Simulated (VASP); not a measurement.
NbC: transverse stress against strain

NbC (rock salt, Fm-3m, 11.259 Å³/atom and stress up to 0.09 GPa in the relaxed cell, cube axes along x, y and z) under an equal strain ε along x and y, with z held. PBE in VASP (plane waves, PAW), 600 eV, 18×18×18 Γ-centred mesh, Methfessel-Paxton smearing 0.10 eV; ions are relaxed, or left where forces stay under 0.02 eV/Å, within the symmetry of each cell. Stress is positive for a compressed cell.

Here s stands for strain and y for stress zz.

| strain (%) | stress zz (GPa) |
|---|---|
| -3.00 | ? |
| -1.50 | 3.96 |
| -1.00 | 2.61 |
| -0.50 | 1.26 |
| 0.00 | -0.09 |
| 0.50 | -1.44 |
| 1.00 | -2.77 |
| 1.50 | -4.05 |

Q: Using a straight line, estimate the missing y at s = -3.00 from the other rows, showing the fit.

A: Means: s 0, y -0.074. About the means, the sum of products is -18.745 and the sum of squares of s is 7.0000; the slope is their ratio. Least squares gives y = -0.074 - 2.6779·s. Residuals (row less fit): 0.017, 0.006, -0.005, -0.016, -0.027, -0.018, 0.041; standard error 0.026 (degrees of freedom: 5). The slope gives the elastic constant 2C12 = about 270 GPa. At the withheld row, y = -0.074 - 2.6779 × (-3.0) = 7.960 GPa. The calculation gives 7.92 GPa, 0.040 GPa below the prediction (0.3 % of the range of y in the table). The row lies outside the fitted rows, so this is an extrapolation. From the scatter of the fitted rows alone, a prediction at this place has a standard error of 0.040 GPa, so the miss is 1.0 times that.

A polynomial of degree 2 through the 12 other runs of the series gives 8.18 there. In a metal these values are sensitive to mesh and smearing; energies are taken to zero smearing, stresses follow the free energy. The runs aren't spin-polarised. For NbC: vASP warned that the highest band is occupied, so more bands are needed. For NbC: the electron count is odd and the run is not spin-polarised, which forces a metal. Rows are the converged runs of the series near zero and its far end, less any whose ions stayed unrelaxed beside relaxed ones; series whose fitted rows scatter by over a few per cent of the range, as at a crossing or softening among them, aren't shown in this form. Most that stay on the fit to the last digits aren't either.
